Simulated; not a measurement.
**PBE against r2SCAN: LiNbSe2**

Start from LiNbSe2 (space group P6_3/mmc, No. 194; a = 3.529 Å, c = 13.608 Å; a cell from a computed database, its experimental status unchecked).

(Cell as relaxed with PBE.)

Levels (PAW): PBE (420 eV, spin-orbit coupling left out); r2SCAN (500 eV, no SOC).

Each level relaxes its own structure.

| quantity | PBE | r2SCAN |
|---|---|---|
| volume per atom | 18.35 Å³ | ? |
| lattice parameter a | 3.529 Å | ? |
| lattice parameter c | 13.608 Å | ? |
| band gap | 0.60 eV | ? |
| gap character | indirect, Γ → k = (0.182, 0.182, 0) in the run's primitive reciprocal basis | ? |
| hole mass | 0.80 mₑ along c, 0.66 mₑ across | ? |

Question: Predict the r2SCAN column.

Answer: 
- volume per atom, r2SCAN: 18.22 Å³
- lattice parameter a, r2SCAN: 3.524 Å
- lattice parameter c, r2SCAN: 13.556 Å
- band gap, r2SCAN: 0.74 eV
- gap character, r2SCAN: indirect, Γ → k = (0.182, 0.182, 0) in the run's primitive reciprocal basis
- hole mass, r2SCAN: 0.72 mₑ along c, 0.61 mₑ across

PBE's volume per atom lies 0.13 Å³ above r2SCAN's (0.7 %); PBE's lattice parameter a lies 0.005 Å above r2SCAN's (0.1 %); PBE's lattice parameter c lies 0.052 Å above r2SCAN's (0.4 %); PBE's band gap lies 0.14 eV below r2SCAN's; the two agree on the gap character. Neither level is exact; r2SCAN is the comparison here, not a measurement.

Effective masses come from finite differences of ±0.01 Å⁻¹. Stability against distortions was not tested.
